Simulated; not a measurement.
For antifluorite Li2Te, r²SCAN (PAW) gives:

| Quantity | Value |
|---|---|
| equilibrium lattice constant a | 6.512 Å |
| bulk modulus | 26.8 GPa |
| cohesive energy | 3.00 eV/atom |
| band gap at the measured cell | 2.95 eV |
| formation enthalpy | -1.195 eV/atom |

Q: What does HSE06 (PAW) give for the same quantities?

A: 
- lattice constant a: 6.480 Å (drops by 0.5 %)
- bulk modulus: 27.3 GPa (grows by 1.9 %)
- cohesive energy: 2.94 eV/atom (decreases by 0.06 eV/atom)
- band gap at the measured cell: 3.20 eV (rises by 0.25 eV)
- formation enthalpy: -1.175 eV/atom (moves by +0.020 eV/atom)

For comparison: lattice constant a 6.517 Å (measured, temperature not stated, no zero-point or thermal correction; as tabulated in Syrotyuk et al. (2015), arXiv:1510.06546); formation enthalpy -1.229 eV/atom (measured, 298 K, copied from a table, unchecked, not corrected to a static lattice; as tabulated in Wang et al. (2021), doi:10.1038/s41598-021-94550-5).

Changes are worked out from the printed values.

Unless a cell is named, each level is at its own relaxed cell (r²SCAN 23.01, HSE06 22.68 Å³/atom).

Levels without +SOC leave out spin–orbit coupling, which shifts energies and cells of such heavy elements.

Levels without +SOC have no spin–orbit coupling; where heavier elements are present it shifts gaps, mostly down, and can invert bands. Density-functional gaps are differences of (generalised) Kohn–Sham levels.

Caveats: an element that serves as reference has a cell well above its measured volume (r²SCAN). The program's density-functional and Hartree–Fock values are scalar-relativistic unless marked +SOC, with PAW data made under PBE.
